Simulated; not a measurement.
The parent structure is Au in the fcc (Cu type) structure (space group Fm-3m, No. 225; a = 4.158 Å; relaxed with 0.1 eV smearing). Axes: x, y, z lie along the cube axes.

Structures relaxed with PBE (PAW; 420 eV plane waves; spin-orbit coupling left out).

Base:

Simulated powder pattern, Co Kα, λ = 1.79026 Å (kinematic, ideal powder, no thermal factors, no anomalous dispersion; the 10 strongest lines at most, above 2 %, up to 2θ = 90°):

```tsv
2θ (°)	I/Imax (%)	hkl
43.79	100	(111)
51.01	49	(200)
75.02	33	(220)
```

After one change:

Simulated powder pattern, Co Kα, λ = 1.79026 Å (kinematic, ideal powder, no thermal factors, no anomalous dispersion; the 10 strongest lines at most, above 2 %, up to 2θ = 90°):

| 2θ (°) | I/Imax (%) |
|---|---|
| 43.49 | 100 |
| 49.94 | 17 |
| 51.01 | 32 |
| 74.17 | 22 |
| 75.02 | 11 |
| 89.27 | 15 |

**Question.** Name the change that was made.
(A) uniaxial strain ε_zz = −1.00 %
(B) uniaxial strain ε_zz = −2.50 %
(C) uniaxial strain ε_zz = +2.50 %
(D) uniaxial strain ε_zz = +2.00 %

**Answer.** D, uniaxial strain ε_zz = +2.00 %. Its volume per atom is 18.33 Å³ against 17.97 Å³, and its space group is I4/mmm (No. 139).

No phonon test of stability was made.
